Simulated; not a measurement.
Surface energy of the (310) surface of fcc Rh in its 1x1 cell, outermost plane spacing 0.61 Å in the ideal cut, worked from total energies, which count from the potentials' own zero.

Method: PBE (plane waves to 420 eV, PAW).

Model: 18-atom slab, 10.3 Å thick at the start (thin: gaps and levels are the slab's own), 10x6x1 mesh, Fermi-Dirac 0.1 eV, dipole correction, all atoms relaxed; symmetry of the start imposed; no spin, no spin-orbit, no U.

| quantity | value |
|---|---|
| slab, Rh18 | -115244.5764 eV |
| bulk cell, Rh, on the slab's in-plane mesh | -6402.8875 eV |
| area of one face | 23.194 Å² |

Question: What surface energy follows, as the mean over the slab's two faces?

Answer: the slab holds N = 18 bulk cells, so E(slab) − N·E(bulk) = 7.398 eV. Divided by 2A = 46.39 Å² this is 159.5 meV/Å², and with 1 eV/Å² = 16.02 J/m², γ = 2.56 J/m².
